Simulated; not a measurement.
Start of a relaxation of Au-slab on CaF2(111)-slab (a run towards one local minimum of the spacing) (the planes next to the gap being F below and Au above; layers strained to one cell):

```
CELL_PARAMETERS angstrom
      7.52670     0.00000     0.00000
     -3.76335     6.51832     0.00000
      0.00000     0.00000    35.18200
ATOMIC_POSITIONS crystal
  F  0.00000 0.00000 0.25581
  F  0.00000 0.50000 0.25581
  F  0.50000 0.00000 0.25581
  F  0.50000 0.50000 0.25581
  Ca 0.16667 0.33333 0.27821
  Ca 0.16667 0.83333 0.27821
  Ca 0.66667 0.33333 0.27821
  Ca 0.66667 0.83333 0.27821
  F  0.33333 0.16667 0.30061
  F  0.33333 0.66667 0.30061
  F  0.83333 0.16667 0.30061
  F  0.83333 0.66667 0.30061
  F  0.16667 0.33333 0.34541
  F  0.16667 0.83333 0.34541
  F  0.66667 0.33333 0.34541
  F  0.66667 0.83333 0.34541
  Ca 0.33333 0.16667 0.36781
  Ca 0.33333 0.66667 0.36781
  Ca 0.83333 0.16667 0.36781
  Ca 0.83333 0.66667 0.36781
  F  0.00000 0.00000 0.39021
  F  0.00000 0.50000 0.39021
  F  0.50000 0.00000 0.39021
  F  0.50000 0.50000 0.39021
  F  0.33333 0.16667 0.43501
  F  0.33333 0.66667 0.43501
  F  0.83333 0.16667 0.43501
  F  0.83333 0.66667 0.43501
  Ca 0.00000 0.00000 0.45741
  Ca 0.00000 0.50000 0.45741
  Ca 0.50000 0.00000 0.45741
  Ca 0.50000 0.50000 0.45741
  F  0.16667 0.33333 0.47981
  F  0.16667 0.83333 0.47981
  F  0.66667 0.33333 0.47981
  F  0.66667 0.83333 0.47981
  Au 0.23809 0.04762 0.54235
  Au 0.38095 0.47619 0.54235
  Au 0.52381 0.90476 0.54235
  Au 0.66667 0.33333 0.54235
  Au 0.80952 0.76191 0.54235
  Au 0.95238 0.19048 0.54235
  Au 0.09524 0.61905 0.54235
  Au 0.42857 0.28571 0.60963
  Au 0.57143 0.71429 0.60963
  Au 0.71429 0.14286 0.60963
  Au 0.85714 0.57143 0.60963
  Au 0.00000 0.00000 0.60963
  Au 0.14286 0.42857 0.60963
  Au 0.28571 0.85714 0.60963
  Au 0.47619 0.09524 0.67691
  Au 0.61905 0.52381 0.67691
  Au 0.76191 0.95238 0.67691
  Au 0.90476 0.38095 0.67691
  Au 0.04762 0.80952 0.67691
  Au 0.19048 0.23810 0.67691
  Au 0.33333 0.66667 0.67691
  Au 0.23809 0.04762 0.74419
  Au 0.38095 0.47619 0.74419
  Au 0.52381 0.90476 0.74419
  Au 0.66667 0.33333 0.74419
  Au 0.80952 0.76191 0.74419
  Au 0.95238 0.19048 0.74419
  Au 0.09524 0.61905 0.74419
```

Method: PBE+D3(BJ) (plane waves to 420 eV, PAW). No spin–orbit coupling. Its k-point mesh 5×5×1, Fermi–Dirac width 0.05 eV. A dipole correction is on.

Held fixed: the whole cell; x and y of atoms 51, 52, 53, 54, 55, 56, 57, 58, 59, 60, 61, 62, 63, 64 are held; free forces relaxed under 0.02 eV/Å.

Task: What does it relax into, and how much energy is released?

Result: The energy falls by 1.787 eV, and the end has space group P3, which the start had and the run cannot lower; the largest move of an atom within the cell is 0.613 Å (Au61).

```
CELL_PARAMETERS angstrom
      7.52670     0.00000     0.00000
     -3.76335     6.51832     0.00000
      0.00000     0.00000    35.18200
ATOMIC_POSITIONS crystal
  F  0.00000 0.00000 0.24007
  F  0.00012 0.50006 0.24005
  F  0.49994 0.99988 0.24005
  F  0.49994 0.50006 0.24005
  Ca 0.16665 0.33331 0.26480
  Ca 0.16666 0.83335 0.26480
  Ca 0.66667 0.33333 0.26478
  Ca 0.66669 0.83334 0.26480
  F  0.33349 0.16675 0.28867
  F  0.33333 0.66667 0.28873
  F  0.83325 0.16675 0.28867
  F  0.83325 0.66651 0.28867
  F  0.16649 0.33297 0.33334
  F  0.16648 0.83351 0.33334
  F  0.66667 0.33333 0.33339
  F  0.66703 0.83352 0.33334
  Ca 0.33337 0.16669 0.35721
  Ca 0.33333 0.66667 0.35714
  Ca 0.83331 0.16667 0.35721
  Ca 0.83333 0.66663 0.35721
  F  0.00000 0.00000 0.38111
  F  0.00039 0.50018 0.38093
  F  0.49979 0.99961 0.38093
  F  0.49982 0.50021 0.38093
  F  0.33415 0.16710 0.42551
  F  0.33333 0.66667 0.42555
  F  0.83290 0.16704 0.42551
  F  0.83296 0.66585 0.42551
  Ca 0.00000 0.00000 0.44932
  Ca 0.00029 0.50011 0.44933
  Ca 0.49982 0.99971 0.44933
  Ca 0.49989 0.50018 0.44933
  F  0.16632 0.33292 0.47279
  F  0.16660 0.83368 0.47279
  F  0.66667 0.33333 0.47312
  F  0.66708 0.83340 0.47279
  Au 0.23796 0.04797 0.55291
  Au 0.38129 0.47675 0.55320
  Au 0.52325 0.90454 0.55320
  Au 0.66667 0.33333 0.55278
  Au 0.81000 0.76204 0.55291
  Au 0.95203 0.19000 0.55291
  Au 0.09546 0.61871 0.55320
  Au 0.42865 0.28550 0.62282
  Au 0.57134 0.71421 0.62306
  Au 0.71450 0.14315 0.62282
  Au 0.85685 0.57135 0.62282
  Au 0.00000 0.00000 0.62282
  Au 0.14286 0.42866 0.62306
  Au 0.28579 0.85714 0.62306
  Au 0.47619 0.09524 0.69137
  Au 0.61905 0.52381 0.69137
  Au 0.76190 0.95238 0.69128
  Au 0.90476 0.38095 0.69137
  Au 0.04762 0.80952 0.69128
  Au 0.19048 0.23810 0.69128
  Au 0.33333 0.66667 0.69149
  Au 0.23810 0.04762 0.76147
  Au 0.38095 0.47619 0.76154
  Au 0.52381 0.90476 0.76154
  Au 0.66667 0.33333 0.76161
  Au 0.80952 0.76190 0.76147
  Au 0.95238 0.19048 0.76147
  Au 0.09524 0.61905 0.76154
```
